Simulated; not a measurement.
Start of a relaxation of hcp Ru (1 0 0) on tetragonal BaTiO3 (1 1 0) (film strained to the substrate, faces as cut), prepared with a machine-learned potential:

```xyz
38
Lattice="5.6367 0.0000 0.0834 0.0000 4.2023 0.0951 -0.1177 1.2391 22.8248" Properties=species:S:1:pos:R:3 pbc="T T T"
Ba     1.6073     3.9833     2.2565
Ti     4.4231     1.9944     2.4747
O      4.4195     3.7880     2.5565
O      5.8267     1.7850     1.1149
O      3.0667     1.7834     1.0684
Ba     4.3836     3.9465     5.2893
Ti     1.5678     1.9009     5.1810
O      1.5650     3.7234     5.2115
O      2.9740     1.7182     3.8051
O      5.8276     1.7220     3.8530
Ba     1.5353     3.8727     8.0651
Ti     4.3569     1.8251     8.0761
O      4.3528     3.6462     8.1353
O      5.7778     1.6712     6.6738
O      2.9596     1.6796     6.6277
Ba     4.3384     3.7418    11.0941
Ti     1.5218     1.7702    10.7911
O      1.5186     3.5655    10.7962
O      2.9478     1.5626     9.4440
O      5.7281     1.5787     9.5011
O      0.1495     1.4609    12.1630
O      2.9004     1.4947    12.1821
Ru     2.9629     5.5162    14.2037
Ru     0.2422     5.5136    14.1844
Ru     1.6096     3.3407    14.9188
Ru     4.4186     3.3120    14.9495
Ru     1.6291     5.3634    16.5939
Ru     4.4390     5.3509    16.5598
Ru     0.1926     3.2251    17.2059
Ru     3.0303     3.2271    17.2630
Ru     0.1624     5.2696    18.8841
Ru     3.0132     5.2706    18.9430
Ru     4.4066     3.1455    19.6448
Ru     1.5780     3.1492    19.5788
Ru     4.3715     5.2184    21.3172
Ru     1.5483     5.2167    21.2103
Ru     2.9719     3.1199    21.9579
Ru     0.1158     3.1209    21.9214
```

Level of theory: PBE (plane waves to 420 eV, PAW). Spin–orbit coupling is left out; the runs are not spin-polarised. Its k-point mesh 6×7×1, Fermi–Dirac width 0.05 eV.

Held fixed: cell quantities a, b, gamma; free forces relaxed under 0.04 eV/Å.

**Question.** What does it relax into, and how much energy is released?

**Answer.** The energy falls by 0.599 eV, and the end has space group P1.

```xyz
38
Lattice="5.6370 0.0007 0.0570 -0.0004 4.2015 0.1253 -0.2246 1.4034 22.8226" Properties=species:S:1:pos:R:3 pbc="T T T"
Ba     1.6092     3.9928     2.2281
Ti     4.4247     2.0079     2.5398
O      4.4240     3.7890     2.5961
O      5.8035     1.8344     1.0657
O      3.0741     1.8344     1.0380
Ba     4.3977     3.9350     5.3301
Ti     1.5804     1.9061     5.1899
O      1.5791     3.7065     5.2286
O      2.9854     1.7180     3.8048
O      5.8367     1.7184     3.8339
Ba     1.5520     3.8513     8.0525
Ti     4.3711     1.8203     8.0682
O      4.3689     3.6195     8.1415
O      5.7913     1.6644     6.6548
O      2.9733     1.6644     6.6256
Ba     4.3393     3.7226    11.1503
Ti     1.5245     1.7585    10.7208
O      1.5239     3.5399    10.7745
O      2.9623     1.5465     9.4449
O      5.7479     1.5477     9.4733
O      0.1463     1.4946    12.1870
O      2.8753     1.4956    12.2139
Ru     2.8881     5.6353    14.2049
Ru     0.0968     5.6348    14.1770
Ru     1.4842     3.5108    14.9838
Ru     4.3026     3.5131    15.0159
Ru     1.4687     5.5674    16.5369
Ru     4.2871     5.5682    16.5757
Ru     0.0523     3.4426    17.2291
Ru     2.8702     3.4430    17.2576
Ru     0.0362     5.4957    18.9131
Ru     2.8541     5.4960    18.9417
Ru     4.2561     3.3716    19.6619
Ru     1.4378     3.3725    19.6242
Ru     4.2408     5.4257    21.2155
Ru     1.4224     5.4275    21.1838
Ru     2.8374     3.3034    21.9937
Ru    -0.0094     3.3031    21.9647
```
